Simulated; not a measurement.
# A computed series for BP: response to strain

The reference is BP in the zinc blende structure (space group F-43m, No. 216).

```yaml
crystal:
  lattice:
    - [0.00000, 2.27414, 2.27414]
    - [2.27414, 0.00000, 2.27414]
    - [2.27414, 2.27414, 0.00000]
  atoms:
    - { symbol: P, position: [0.75000, 0.75000, 0.75000] }
    - { symbol: B, position: [0.00000, 0.00000, 0.00000] }
```

Cartesian axes are those of the cell as printed.

Strains are applied to the cell and any free atomic positions relax; under biaxial strain the out-of-plane vector relaxes too; under stress the whole cell relaxes.

Levels (PAW, earlier PAW set): PBE (420 eV, no spin-orbit coupling); PBEsol (420 eV, scalar-relativistic without spin-orbit coupling).

The base cell above is that of PBE; each level relaxes its own structures.

| case | shift of the gap caused by the change, PBE | shift of the gap caused by the change, PBEsol |
|---|---|---|
| biaxial strain −0.91 %, plane normal [001], relaxed out of plane | -0.12 eV | -0.12 eV |
| biaxial strain +1.79 %, plane normal [001], relaxed out of plane | -0.33 eV | -0.34 eV |
| uniaxial strain ε_zz = −5.10 % | -0.86 eV | -0.86 eV |
| uniaxial strain ε_zz = −1.63 % | -0.27 eV | -0.27 eV |
| uniaxial stress, 2 GPa tension along z | -0.05 eV | -0.03 eV |

The two levels differ by at most about 0.02 eV. They ran on different Γ-centred k-meshes (12×12×12 for PBE, 13×13×13 for PBEsol), which may account for a difference this small, so the stress row doesn't show an effect of the functional. They put the cases in the same order.

Stability under load was not tested beyond the relaxation. A zero or small gap of BP under uniaxial strain ε_zz = −5.10 % can be the functional's error rather than a property of the material.
